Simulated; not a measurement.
Start of a relaxation of cubic KMgF3 (1 1 0) on cubic KTaO3 (1 1 0) (film strained to the substrate, started from cuts of the bulks and a machine-learned relaxation; slabs K5Ta5O13 and K4Mg4F10, which can lie off the formulas), prepared with a machine-learned potential:

```
CELL_PARAMETERS angstrom
      5.69164     0.00000     0.07241
      0.00000     4.02459    -0.07378
      0.31835    -0.45515    27.08726
ATOMIC_POSITIONS crystal
  K  0.24997 0.97377 0.06130
  Ta 0.74931 0.50391 0.06225
  O  0.77029 0.95321 0.02872
  K  0.73501 0.99187 0.16676
  Ta 0.23400 0.48888 0.16564
  O  0.99233 0.47091 0.10999
  O  0.49741 0.47499 0.10972
  O  0.23666 0.98819 0.16429
  K  0.22223 0.01223 0.27070
  Ta 0.72206 0.51416 0.27064
  O  0.47991 0.50128 0.21826
  O  0.97896 0.50128 0.21818
  O  0.72293 0.01443 0.27133
  K  0.71051 0.03916 0.37474
  Ta 0.21010 0.53306 0.37613
  O  0.96604 0.52764 0.32383
  O  0.46737 0.52788 0.32385
  O  0.21021 0.04207 0.37734
  K  0.19789 0.06815 0.48579
  Ta 0.69822 0.57042 0.47826
  O  0.44998 0.55597 0.43046
  O  0.95774 0.55583 0.43041
  O  0.69800 0.06995 0.48361
  K  0.84967 0.35374 0.62806
  Mg 0.35420 0.85137 0.62364
  F  0.35089 0.35113 0.62624
  K  0.33902 0.38269 0.73366
  Mg 0.83961 0.88245 0.73286
  F  0.59944 0.86730 0.67814
  F  0.09183 0.86674 0.67765
  F  0.83981 0.38219 0.73178
  K  0.82668 0.41058 0.84023
  Mg 0.32585 0.91055 0.84042
  F  0.08296 0.89694 0.78698
  F  0.58342 0.89698 0.78713
  F  0.32627 0.41075 0.84126
  K  0.31487 0.43367 0.93976
  Mg 0.80942 0.93851 0.95295
  F  0.56314 0.92464 0.89736
  F  0.07350 0.92455 0.89714
  F  0.81571 0.43598 0.94558
```

Level of theory: PBE (plane waves to 420 eV, PAW). Scalar-relativistic, without spin–orbit coupling; the runs are not spin-polarised. Its k-point mesh 4×6×1, Fermi–Dirac width 0.05 eV.

Held fixed: cell quantities a, b, gamma; free forces relaxed under 0.04 eV/Å.

Question: What does it relax into, and how much energy is released?

Answer: The energy falls by 2.615 eV, and the end has space group P1.

```
CELL_PARAMETERS angstrom
      5.69201    -0.00192     0.03136
      0.00208     4.01388    -0.30259
      0.13216    -2.00678    26.37872
ATOMIC_POSITIONS crystal
  K  0.16246 0.74826 0.05814
  Ta 0.67256 0.27850 0.06493
  O  0.66410 0.74087 0.05713
  K  0.66838 0.85809 0.17093
  Ta 0.16951 0.35391 0.17024
  O  0.92630 0.28917 0.10922
  O  0.40024 0.28386 0.10695
  O  0.16848 0.84773 0.16670
  K  0.16395 0.95865 0.27726
  Ta 0.66391 0.45878 0.27728
  O  0.41787 0.40282 0.22113
  O  0.91780 0.40350 0.22181
  O  0.66405 0.95884 0.27724
  K  0.65968 0.06947 0.38358
  Ta 0.15834 0.56587 0.38430
  O  0.91033 0.51428 0.33327
  O  0.41042 0.51373 0.33262
  O  0.15977 0.06777 0.38778
  K  0.16558 0.18476 0.49642
  Ta 0.65518 0.70201 0.48961
  O  0.40153 0.62396 0.44532
  O  0.92687 0.62304 0.44733
  O  0.66372 0.18010 0.49757
  K  0.90164 0.30451 0.61645
  Mg 0.42878 0.79467 0.60972
  F  0.39540 0.30059 0.61520
  K  0.40856 0.40851 0.72141
  Mg 0.91233 0.90943 0.72228
  F  0.66307 0.85388 0.66741
  F  0.15590 0.85094 0.66482
  F  0.91151 0.40964 0.72243
  K  0.91079 0.52141 0.83289
  Mg 0.40702 0.02050 0.83169
  F  0.16003 0.96481 0.77696
  F  0.66016 0.96500 0.77712
  F  0.40803 0.52031 0.83149
  K  0.41677 0.62833 0.93716
  Mg 0.88988 0.13476 0.94471
  F  0.65551 0.07652 0.88682
  F  0.16373 0.07914 0.88914
  F  0.92323 0.62908 0.93857
```
